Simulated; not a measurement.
# C: pressure series

The reference is C in the diamond structure (space group Fd-3m, No. 227).

```
CELL_PARAMETERS angstrom
      0.00000     1.78014     1.78014
      1.78014     0.00000     1.78014
      1.78014     1.78014     0.00000
ATOMIC_POSITIONS crystal
  C  0.00000 0.00000 0.00000
  C  0.25000 0.25000 0.25000
```

Cell and atoms are relaxed at each pressure.

Computed with an electronic-structure code, r2SCAN, PAW, cutoff 500 eV, no spin-orbit coupling.

```tsv
case	electron mass	smallest direct gap	band gap	density
base	1.8 mₑ along k, 0.28 mₑ across (off the special points)	5.90 eV	4.36 eV	3.54 g/cm³
pressure −2 GPa	1.6 mₑ along k, 0.27 mₑ across (off the special points)	5.88 eV	4.35 eV	3.52 g/cm³
pressure −1 GPa	1.4 mₑ along k, 0.27 mₑ across (off the special points)	5.89 eV	4.36 eV	3.53 g/cm³
pressure 1.8 GPa	1.6 mₑ along k, 0.27 mₑ across (off the special points)	5.91 eV	4.37 eV	3.55 g/cm³
pressure 4.2 GPa	1.6 mₑ along k, 0.27 mₑ across (off the special points)	5.92 eV	4.38 eV	3.57 g/cm³
pressure 9 GPa	1.4 mₑ along k, 0.27 mₑ across (off the special points)	___	___	___
pressure 18 GPa	1.6 mₑ along k, 0.27 mₑ across (off the special points)	6.00 eV	4.45 eV	3.67 g/cm³
pressure 30 GPa	1.7 mₑ along k, 0.27 mₑ across (off the special points)	6.07 eV	4.51 eV	3.75 g/cm³
pressure 45 GPa	1.6 mₑ along k, 0.27 mₑ across (off the special points)	6.14 eV	4.57 eV	3.85 g/cm³
pressure 60 GPa	2.1 mₑ along k, 0.28 mₑ across (off the special points)	6.21 eV	4.63 eV	3.94 g/cm³
```

Q: Fill in the withheld entries from the trend.

A: 
- pressure 9 GPa, smallest direct gap: 5.95 eV
- pressure 9 GPa, band gap: 4.41 eV
- pressure 9 GPa, density: 3.60 g/cm³

Load acts through the strain it causes; cell and atoms are relaxed under it. Effective masses come from finite differences of ±0.01 Å⁻¹. The scatter of the mass along k between 1.4 and 2.1 mₑ is numerical noise, not an effect of pressure. Along k means along the line from Γ to the band edge. Whether these cells are dynamically stable was not tested. No other phases were tried under pressure.
